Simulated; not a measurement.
Consider interstitial Ag in tetragonal SrTiO3, charge state +1. Level of theory: PBE, PAW (plane waves to 420 eV).

Cell of 80 host sites held at the relaxed PBE lattice; one k-point at (0.250, 0.250, 0.250); Fermi-Dirac width 0.01 eV, spin-restricted; finite-size errors left in. Energies are static. The charge state is imposed; whether it is stable for some Fermi level was not computed. Sites that were not tried may lie lower.

Barriers: single points on a 2×2×2 k-point mesh shifted by half a step at the bands' geometries.

The step: a concerted move, in which Ag travels most. Atoms about the jump, Cartesian Å from the middle of the jump, before and after:

| atom | x0 | y0 | z0 | x1 | y1 | z1 |
|---|---|---|---|---|---|---|
| Ag1 | 0.61 | -0.85 | -0.92 | -0.61 | 0.85 | 0.92 |
| O2 | 0.51 | -0.85 | 1.30 | 0.74 | -0.97 | 1.02 |
| O3 | 0.62 | 1.92 | 0.89 | 0.95 | 2.24 | 0.90 |
| O4 | 2.19 | 0.65 | -1.01 | 2.12 | 0.45 | -0.93 |
| Sr5 | -1.23 | 0.98 | -1.00 | -0.92 | 0.37 | -1.52 |
| O6 | -0.99 | -2.40 | -1.01 | -0.92 | -2.14 | -0.94 |
| Ti7 | 2.02 | 0.59 | 1.09 | 2.09 | 0.56 | 0.92 |
| O8 | -2.25 | -0.96 | 1.01 | -2.18 | -0.85 | 1.27 |
| Ti9 | -0.83 | -2.24 | 1.11 | -0.80 | -2.26 | 0.93 |
| O10 | -2.19 | 1.87 | 1.03 | -2.38 | 2.13 | 1.00 |
| Sr11 | -0.81 | 0.57 | 3.02 | -0.86 | 0.42 | 3.41 |
| Sr12 | 2.42 | -2.70 | -0.92 | 1.97 | -2.22 | -1.01 |
| Ti13 | -0.80 | 3.37 | 1.07 | -0.80 | 3.50 | 0.94 |
| O14 | 3.28 | -1.00 | 0.98 | 3.44 | -0.83 | 1.19 |
| O15 | 0.63 | -0.97 | -3.22 | 0.60 | -0.90 | -2.93 |
| Ti16 | -3.62 | 0.57 | 1.08 | -3.61 | 0.57 | 0.93 |
| O17 | -0.89 | 3.39 | -1.00 | -0.87 | 3.47 | -0.92 |
| O18 | 2.02 | 0.62 | 2.96 | 1.86 | 0.62 | 3.00 |
| O19 | 0.70 | -3.60 | 0.89 | 0.59 | -3.62 | 0.87 |
| Ti20 | 2.01 | 0.61 | -2.93 | 2.03 | 0.54 | -3.04 |
| O21 | -3.62 | 0.49 | -1.00 | -3.47 | 0.40 | -0.94 |
| Ti22 | -0.82 | -2.21 | -2.94 | -0.79 | -2.38 | -3.01 |
| O23 | 0.48 | 1.79 | -2.88 | 0.56 | 1.89 | -2.80 |

Q: Predict the transition state.

A: 
```
atom      x      y      z
----  -----  -----  -----
Ag1   -0.02  -0.02   0.28
O2     0.53  -1.18   1.86
O3     0.75   2.00   1.10
O4     1.87   0.45  -0.97
Sr5   -1.15   0.79  -1.68
O6    -0.74  -2.03  -0.98
Ti7    2.27   0.64   1.17
O8    -2.29  -0.98   1.15
Ti9   -0.81  -2.39   1.28
O10   -2.05   1.77   0.94
Sr11  -0.85   0.62   3.01
Sr12   2.03  -2.28  -0.92
Ti13  -0.74   3.31   0.89
O14    3.28  -0.92   0.98
O15    0.54  -0.85  -3.13
Ti16  -3.50   0.55   0.89
O17   -0.76   3.28  -1.02
O18    2.27   0.72   3.00
O19    0.55  -3.70   0.92
Ti20   2.02   0.58  -2.85
O21   -3.57   0.45  -1.00
Ti22  -0.76  -2.22  -2.85
O23    0.51   1.91  -3.08
```
It lies 1.26 eV above the start and 0.73 eV above the end. The check of the saddle point's order was inconclusive.
